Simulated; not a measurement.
**Fe$_{3}$Co (space group P4/mmm, No. 123; ferromagnetic; a cell from a computed database, its experimental status unchecked)**

```
Fe3Co
1.0
    3.96461     0.00000     0.00000
    0.00000     3.96461     0.00000
    0.00000     0.00000     2.79694
Fe Co
3 1
Cartesian
  1.98230   1.98230   0.00000
  1.98230   0.00000   1.39847
  0.00000   1.98230   1.39847
  0.00000   0.00000   0.00000
```

All numbers come from Kohn–Sham DFT with the PBEsol functional, run with PAW and 420 eV plane waves, no spin-orbit coupling. k-mesh 12×12×17 (Γ-centred); smearing 0.05 eV (Fermi–Dirac).

- Volume per atom = 10.99 Å³
- Density = 8.55 g/cm³
- Band gap = zero
- Magnetic state = ferromagnetic
- Total energy = -4609.905 eV/atom (σ→0; compares only within this code and set-up)

The magnetic state is the one reached from the starting moments; the real material's order can differ, and small cells can't hold many antiferromagnetic ones. Whether these cells are dynamically stable was not tested.
